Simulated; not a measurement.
## Response to strain in Se

Base system: Se (space group P3_121, No. 152; a = 4.5057 Å, c = 4.9913 Å; made of chains). Axes: x lies along a and z along c of the hexagonal cell.

Strains are applied to the cell and any free atomic positions relax; under biaxial strain the out-of-plane vector relaxes too; under stress the whole cell relaxes.

The values are results of r2SCAN/PAW, scalar-relativistic without spin-orbit coupling, not measurements.

```csv
case,band gap,electron mass,gap character
base,1.33 eV,"0.18 mₑ along c, 0.43 mₑ across (at H)","indirect, L → H"
"biaxial strain +0.93 %, plane normal [001], relaxed out of plane",1.39 eV,"0.19 mₑ out of plane, 0.46 mₑ in plane (at H)","indirect, L → H"
"biaxial strain +3.40 %, plane normal [001], relaxed out of plane",(withheld),(withheld),"indirect, L → H"
isotropic strain −1.55 %,1.40 eV,"0.18 mₑ along c, 0.39 mₑ across (at H)","indirect, L → H"
isotropic strain −0.33 %,1.34 eV,"0.18 mₑ along c, 0.42 mₑ across (at H)","indirect, L → H"
isotropic strain +4.95 %,1.00 eV,"0.17 mₑ along c, 0.58 mₑ across (at H)","indirect, L → H"
uniaxial strain ε_zz = +1.90 %,1.16 eV,"0.16 mₑ along z, 0.41 mₑ across (at H)","indirect, L → H"
"uniaxial stress, 0.5 GPa tension along z",1.23 eV,"0.16 mₑ along z, 0.40 mₑ across (at H)","indirect, L → H"
tensor shear ε_yz = −0.76 %,1.31 eV,"0.42 mₑ along x, 0.44 mₑ along y, 0.18 mₑ along z (off the base's special points)","indirect, L₂ → D₂"
```

Task: What belongs in the blanks?

Result: 
- biaxial strain +3.40 %, plane normal [001], relaxed out of plane, band gap: 1.54 eV
- biaxial strain +3.40 %, plane normal [001], relaxed out of plane, electron mass: 0.21 mₑ out of plane, 0.57 mₑ in plane (at H)

Effective masses come from finite differences of ±0.01 Å⁻¹. Stability under load was not tested beyond the relaxation. No dispersion term is included, though the crystal is made of layers, chains or molecules, so its spacings can come out too wide. Labels are those of the standard path for the cell's own space group.
